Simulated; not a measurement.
MgO2H2 (P-3m1, No. 164) was calculated with r²SCAN+rVV10 (PAW).

Run with plane-wave cutoff 560 eV, 12×12×8 k mesh (along the axes of the cell as run), Fermi–Dirac smearing 0.01 eV, scalar-relativistic PAW data made under PBE.

Cell (relaxed at this level):

MgH$_{2}$O$_{2}$ is modelled in the trigonal space group P-3m1 (No. 164), Pearson symbol hP5. Conventional cell: a = b = 3.1338 Å, c = 4.6108 Å, α = β = 90.00°, γ = 120.00°. Mg on 1a is surrounded by 6 O at 2.085 Å (octahedral). H on 2d sees 1 O at 0.961 Å. O on 2d has 1 H at 0.961 Å and 3 Mg at 2.085 Å (tetrahedral). (Neighbours: up to the widest gap in distance over summed covalent radii, below 1.35, at either atom; cation-cation and far metal-metal contacts left out.)

Estimate the bulk modulus B0 and band gap that the calculation returns.


- bulk modulus B0: 54.4 GPa
- band gap: 5.25 eV (direct)

Note: the bulk modulus comes from volumes at which shape and atoms were relaxed.

Static lattice: no zero-point or thermal effects.

The program is a code for electronic structure.
